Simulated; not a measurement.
## CuZn: energy against volume

CuZn (CsCl type, Pm-3m, 13.022 Å³/atom and stress up to 0.01 GPa in the relaxed cell, cube axes along x, y and z) under an equal strain ε along all three axes. PBE in a plane-wave DFT program (PAW, default set), 420 eV, 19×19×19 Γ-centred mesh, Fermi-Dirac smearing 0.10 eV; ions are relaxed, or left where forces stay under 0.02 eV/Å, within the symmetry of each cell.

Here V stands for volume and E for E less E0.

| volume (Å³/atom) | E less E0 (meV/atom) | pressure (GPa) |
|---|---|---|
| 12.2566 | 18.00 | 8.08 |
| 12.4452 | 9.89 | 5.82 |
| 12.6357 | 4.27 | 3.73 |
| 12.8281 | 1.02 | 1.79 |
| 13.0224 | 0.00 | 0.00 |
| 13.2188 | 1.08 | -1.65 |
| 13.4170 | 4.13 | -3.18 |
| 13.6173 | 9.04 | -4.58 |
| 13.8195 | 15.69 | -5.86 |
| 14.2300 | ? | ? |

The 9 complete rows are fitted with the third-order Birch-Murnaghan form, a cubic in V^(-2/3), E against V. With u = V^(-2/3) - 0.181, the rows have u = 0.007114, 0.005208, 0.003332, 0.001484, -0.000336, -0.002130, -0.003895, -0.005636, -0.007351. Least squares gives E = 0.030 + 189.34·u + 322178·u² + 894516·u³. Residuals (row less fit): -0.004, 0.009, -0.001, -0.003, -0.003, 0.000, 0.003, 0.003, -0.002; standard error 0.005 (degrees of freedom: 5). Its minimum lies at u = -0.000294, so V0 = (0.180706)^(-3/2) = 13.02. There d²E/du² = 642800 and d³E/du³ = 5367000, so B0 = (4/9) × 13.02^(-7/3) × 642800 × 0.160218 = 115 GPa (the last factor turns the table's units into GPa), and B0' = 4 + (2/3) × 0.180706 × (5367000)/642800 = 5.0. B0' rests on the cubic coefficient alone and has a standard error of 0.1 from these residuals.

Task: What does the fit predict for E at V = 14.2300, and how far is the calculated value from it?

Result: u = -0.010707, so E = 0.030 + 189.34 × (-0.010707) + 322178 × (-0.010707)² + 894516 × (-0.010707)³ = 33.839 meV/atom. The calculation gives 33.82 meV/atom, 0.019 meV/atom below the prediction (0.1 % of the range of E in the table). The row lies outside the fitted rows, so this is an extrapolation. The scatter of the fitted rows lies at the last printed digit.

In a metal these values are sensitive to mesh and smearing; energies are taken to zero smearing, stresses follow the free energy. Other structures, which can take over under pressure, weren't tried. The same form fitted to the pressure column gives B0' = 5.0; series where the two differ by over 0.4 aren't shown. Rows are the converged runs of the series near zero and its far end, less any whose ions stayed unrelaxed beside relaxed ones; series whose fitted rows scatter by over a few per cent of the range, as at a crossing or softening among them, aren't shown in this form.
